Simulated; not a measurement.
Consider a (111) superlattice of 4 double layers of GaP and 5 of InP (both in the zinc blende type), in-plane lattice that of GaAs; the cell holds Ga4P9In5. Offsets are the edge of InP less that of GaP. Slopes are taken along the normal, in the direction from a Ga or In atom to the P atom bonded straight above it.

Methods: PBE (plane waves to 420 eV, PAW); HSE06 (plane waves to 420 eV, PAW); HSE06 with spin-orbit coupling (plane waves to 420 eV, PAW). Geometries and values that name no level are of the first. Values not marked SOC have no spin–orbit coupling; PBE gaps are too small against experiment. Its k-point mesh 9×9×1, Fermi–Dirac width 0.01 eV. HSE06 ran on meshes of its own (6×6×1, 6×6×2); its edges and gaps are taken over the mesh and over extra points off it, mostly where PBE has its edges.

Q: Predict its period, gap and band alignment.

A: 
```
Property                                                                                  Value
------------------------------------------------------------------------  ---------------------
period                                                                                  30.07 Å
in-plane lattice vector                                                                 4.063 Å
strain of bulk GaP held on this lattice, in plane and along the normal    +4.36 %, then -1.65 %
strain of bulk InP held on this lattice, in plane and along the normal    -3.59 %, then +2.09 %
PBE gap of the superlattice over the mesh and listed points off it                      0.53 eV
slope of the mean potential energy in GaP                                        -0.9 MV/cm × e
slope of the mean potential energy in InP                                        +0.7 MV/cm × e
HSE06 gap of the superlattice over the mesh and listed points off it                    1.33 eV
HSE06+SOC gap of the superlattice over the mesh and listed points off it                1.29 eV
valence offset, InP less GaP (PBE)                                                     +0.23 eV
conduction offset, InP less GaP (PBE)                                                  +0.03 eV
valence offset, InP less GaP (HSE06 edges on the PBE line-up)                          +0.22 eV
conduction offset, InP less GaP (HSE06 edges on the PBE line-up)                       +0.05 eV
```
